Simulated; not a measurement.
Given:

```
B4As3P
1.0
    3.32616     0.00000     0.00000
    0.00000     6.65449     0.00000
    0.00000     0.00000     4.70520
P As B
1 3 4
Direct
  0.50000   0.00000   0.74788
  0.00000   0.75461   0.24999
  0.50000   0.50000   0.75176
  0.00000   0.24539   0.24999
  0.00000   0.00000   0.98161
  0.50000   0.75951   0.50639
  0.00000   0.50000   0.00599
  0.50000   0.24049   0.50639
```

No spin polarisation.

Calculations: DFT with PBEsol, PAW potentials and a 420 eV plane-wave cutoff, no SOC. k-mesh 10×5×7 (Γ-centred); smearing 0.05 eV (Fermi–Dirac).

Question: Predict the hole mass and valence-band top at Γ.

Answer: The hole mass is 0.13 mₑ along a, 2.3 mₑ along b, 0.24 mₑ along c (at Γ) and the valence-band top at Γ (three highest levels, from the VBM) comes out as 0.00, -0.04, -0.08 eV.

Each cell is one ordered arrangement of few atoms, which overstates ordering effects compared with a random alloy. The levels and masses belong to the bands next to the band gap. Masses are band curvatures over ±0.01 Å⁻¹ around the edge. No phonon test of stability was made. The cell was made from BP by this change: x(As) = 0.75, 8 atoms, Pmm2.
